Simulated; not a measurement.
Cell and atoms of amorphous Hf₁₈O₃₉Y₂:

```xyz
59
Lattice="9.2079 0.0000 0.0000 0.0000 9.2079 0.0000 0.0000 0.0000 9.2079" Properties=species:S:1:pos:R:3 pbc="T T T"
Hf     3.1629     7.8944     6.5107
Hf     8.5469     6.2759     7.0429
Hf     0.5974     7.5893     3.8499
Hf     3.1615     4.7749     3.3742
Hf     3.3063     3.3719     0.4347
Hf     4.4410     0.0548     0.1660
Hf     7.6038     7.7794     0.6972
Hf     4.7255     1.3160     3.2611
Hf     1.4041     0.1577     1.1469
Hf     8.9751     2.8324     9.0182
Hf     6.3210     4.3131     2.0770
Hf     7.7026     1.1084     2.7419
Hf     7.3396     3.6081     5.2829
Hf     5.6157     5.9645     8.3926
Hf     1.3285     1.5863     4.7616
Hf     1.8488     4.4825     6.1044
Hf     1.7974     6.3464     9.1463
Hf     3.9737     2.3428     6.6465
O      5.5459     7.6330     0.4987
O      7.2344     5.7592     0.7885
O      6.7354     5.1602     6.8147
O      4.1256     3.1201     2.3665
O      8.3497     7.3783     5.3270
O      7.2963     5.0140     3.8152
O      2.4809     8.5907     8.7997
O      3.7147     4.1012     5.2633
O      0.6317     0.4699     3.0905
O      8.0641     1.9164     7.5775
O      3.3498     0.4569     1.9137
O      0.0223     7.3102     8.7478
O      1.7913     5.9978     4.2719
O      3.4901     1.3193     4.8427
O      1.3160     7.4092     1.8122
O      3.1336     4.0199     7.7471
O      0.4366     4.6990     8.5475
O      1.6478     8.6628     5.2635
O      3.7343     6.5696     8.1226
O      7.9049     2.9360     1.5133
O      7.0086     7.6429     7.6973
O      7.8808     7.9376     2.7333
O      5.9760     0.7019     1.6100
O      4.4197     1.9615     8.7209
O      5.1792     4.3843     0.3155
O      6.3442     2.6606     3.4766
O      1.7396     2.3692     6.5536
O      4.5423     0.1183     7.1609
O      4.4686     7.1472     5.3717
O      1.5592     6.4034     6.9246
O      2.4870     5.0294     1.3467
O      8.3993     1.7945     4.7936
O      4.9387     5.6726     2.9094
O      5.8775     2.4409     6.1414
O      6.1986     0.1511     4.2265
O      9.0408     4.5096     5.9192
O      1.5770     2.1620     0.4544
O      1.6604     3.3320     3.9341
O      8.6070     0.4896     0.8112
Y      6.9288     0.4539     6.4153
Y      6.2527     6.9802     4.1654
```

These are PBE, scalar-relativistic without spin-orbit coupling (plane waves to 420 eV, PAW) values and carry that method's errors.

It comes from a melt-quench run on a machine-learned potential (CHGNet), relaxed afterwards by DFT. O atoms were pushed apart under 1.9 Å during the dynamics, to hinder bonds among them. The hot cell started wider than the set density and was brought back towards it in steps. It is the lowest in DFT energy of 2 quenches. It is a model cell: composition and starting density were chosen by hand, and all elements were melted together. No dispersion term was used. Its density started from a set value of 8.63 and ended at 8.54 g/cm³. Cooling (nominally 380 K/ps over its main leg) ran many orders faster than in experiment, which tends to leave more defects and strain. A cell of this size samples the disorder only roughly. The volume was free in the relaxation, at fixed shape. Stress components on the final sampling reach 2.7 GPa.

Bonds are counted up to Hf-Hf 3.34 Å, Hf-O 2.66 Å, Hf-Y 3.54 Å, O-O 1.58 Å, O-Y 2.82 Å, Y-Y 3.74 Å. Two cations that share two anions don't count as bonded, nor two that share one unless they lie closer than Hf-Hf 3.25 Å, Hf-Y 3.45 Å, Y-Y 3.64 Å.

**Question.** Give the coordination numbers, mean bond lengths and angles.

**Answer.** 
| Item | Result |
|---|---|
| Mean coordination of Hf by anions | 6.33 (1 with 5, 11 with 6, 5 with 7, 1 with 8) |
| Mean coordination of O | 3.23 (2 with 2, 26 with 3, 11 with 4) |
| Mean coordination of Y by anions | 6.00 (2 with 6); the two Y also lie in close contact with each other, across a shared O |
| Mean Hf-O bond | 2.147 Å (spread 0.121 Å, 114 counted) |
| Mean O-Y bond | 2.341 Å (spread 0.122 Å, 12 counted) |
| Mean Y-Y close contact | 3.565 Å (spread 0.000 Å, 1 counted) |
| Bond angle at Hf | mean 102.4°, spread 29.7° |
| Bond angle at O | mean 113.3°, spread 18.8° |
| Angle at Y, with the Y-Y contact counted as a neighbour though it is no chemical bond | mean 99.3°, spread 32.6° |
